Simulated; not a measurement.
Base system: PtSe2 in the CdI2 type structure (space group P-3m1, No. 164; a = 3.739 Å, c = 4.635 Å; layered; relaxed with 0.1 eV smearing). Axes: x lies along a and z along c of the hexagonal cell.

Structures relaxed with PBEsol-D3(BJ), scalar-relativistic without spin-orbit coupling.

Base:

Simulated powder pattern, Cu Kα1, λ = 1.54056 Å (kinematic, ideal powder, no thermal factors, no anomalous dispersion; the 10 strongest lines at most, above 2 %, up to 2θ = 90°):

```
2θ (°)  I/Imax (%)    hkl
------  ----------  -----
19.13           32  (001)
27.53           18  (100)
33.74          100  (011)
48.25           45  (102)
48.67           37  (110)
52.76           14  (111)
60.53           19  (201)
67.07          9.7  (103)
70.96           15  (022)
81.24           17  (121)
```

After one change:

Simulated powder pattern, Cu Kα1, λ = 1.54056 Å (kinematic, ideal powder, no thermal factors, no anomalous dispersion; the 10 strongest lines at most, above 2 %, up to 2θ = 90°):

| 2θ (°) | I/Imax (%) |
|---|---|
| 18.57 | 36 |
| 27.53 | 18 |
| 33.41 | 100 |
| 47.27 | 48 |
| 48.67 | 36 |
| 52.53 | 15 |
| 60.32 | 18 |
| 65.28 | 11 |
| 70.19 | 15 |
| 81.05 | 16 |

Task: Name the change that was made.
A) uniaxial strain ε_zz = +2.00 %
B) uniaxial strain ε_zz = +1.00 %
C) uniaxial strain ε_zz = +0.50 %
D) uniaxial strain ε_zz = +3.00 %

Result: D, uniaxial strain ε_zz = +3.00 %. Its volume per atom is 19.26 Å³ against 18.70 Å³, and its space group is P-3m1 (No. 164).

No phonon test of stability was made. The final runs are not spin-polarised.
